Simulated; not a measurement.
Consider a 32-atom cell of (Al,Y)N started in the wurtzite structure, site fractions Al 0.938, Y 0.062, short-range order -0.07 among the nearest mixed sites of the first mixed sublattice (0 is random, a negative value favours unlike neighbours), space group P3m1 at the end, an ordered arrangement that its symmetry holds. Its start:

```
CELL_PARAMETERS angstrom
      6.34822     0.00000     0.00000
     -3.17411     5.49772     0.00000
      0.00000     0.00000    10.13458
ATOMIC_POSITIONS crystal
  Al 0.16481 0.33519 0.00752
  Al 0.16335 0.33665 0.49249
  Al 0.16481 0.82962 0.00752
  Al 0.16335 0.82669 0.49249
  Al 0.67038 0.33519 0.00752
  Al 0.67331 0.33665 0.49249
  Al 0.66667 0.83333 0.99653
  Al 0.66667 0.83333 0.49869
  Al 0.33333 0.16667 0.24923
  Y  0.33333 0.16667 0.75047
  Al 0.33623 0.66811 0.24933
  Al 0.32684 0.66342 0.74540
  Al 0.83189 0.16377 0.24933
  Al 0.83658 0.17316 0.74540
  Al 0.83189 0.66811 0.24933
  Al 0.83658 0.66342 0.74540
  N  0.16502 0.33498 0.19508
  N  0.15092 0.34908 0.67731
  N  0.16502 0.83003 0.19508
  N  0.15092 0.80184 0.67731
  N  0.66997 0.33498 0.19508
  N  0.69816 0.34908 0.67731
  N  0.66667 0.83333 0.18571
  N  0.66667 0.83333 0.69063
  N  0.33333 0.16667 0.44147
  N  0.33333 0.16667 0.97024
  N  0.33800 0.66900 0.43546
  N  0.33113 0.66556 0.93910
  N  0.83100 0.16200 0.43546
  N  0.83444 0.16887 0.93910
  N  0.83100 0.66900 0.43546
  N  0.83444 0.66556 0.93910
```

Values marked by level come from PBE (plane waves to 420 eV, PAW); HSE06 (plane waves to 420 eV, PAW). Geometries and values that name no level are of the first. Scalar-relativistic, without spin–orbit coupling; PBE gaps are too small against experiment. Its k-point mesh 4×4×2, Fermi–Dirac width 0.01 eV. HSE06 ran on meshes of its own (3×3×2); its edges and gaps are taken over the mesh and over extra points off it, mostly where PBE has its edges.

### Question
Predict the alloy's volume, bond lengths and gap.

### Answer
- volume per atom: 11.07 Å³
- Al–N bonds (within 1.22 times the sum of covalent radii): 1.918 Å on average, from 1.866 to 1.965 (60)
- N–Y bonds: four, the shortest 2.134 Å; a fifth N lies 3.158 Å from Y along the c axis, too far to count as a bond
- PBE gap over the mesh and listed points off it: 3.43 eV
- HSE06 gap over its 3×3×2 mesh and listed points off it: 4.76 eV
